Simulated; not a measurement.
# The (100) surface of zinc-blende CuI in its 1x1 cell (cut with top plane I, bottom plane I), relaxed from an ideal cut (the real face may reconstruct), outermost plane spacing 1.52 Å in the ideal cut (one of several cuts of this face), with 1 I a cell over the bulk's ratio

Computed with r2SCAN, at the PBE geometry and the start's symmetry (plane waves to 500 eV, PAW).

Slab: 9 atoms, Cu4I5, 12.2 Å thick at the start; k 6x6x1, smearing 0.025 eV, dipole-corrected; single point; on the structure that PBE left under its start's symmetry; spin-polarised from one start with parallel moments (other orders not tried), ending with about 0.5 μB a cell, a value that depends on the mesh; orders that need a larger cell were not tried, no spin-orbit, no U. The slab shows no gap on its mesh. The program's check for a lower electronic state was not made.

The work function of the top face comes out as 6.17 eV. The ionisation potential (bulk valence edge below the top vacuum level) is 5.95 eV. The cost is about 8 core-minutes (a rough figure).
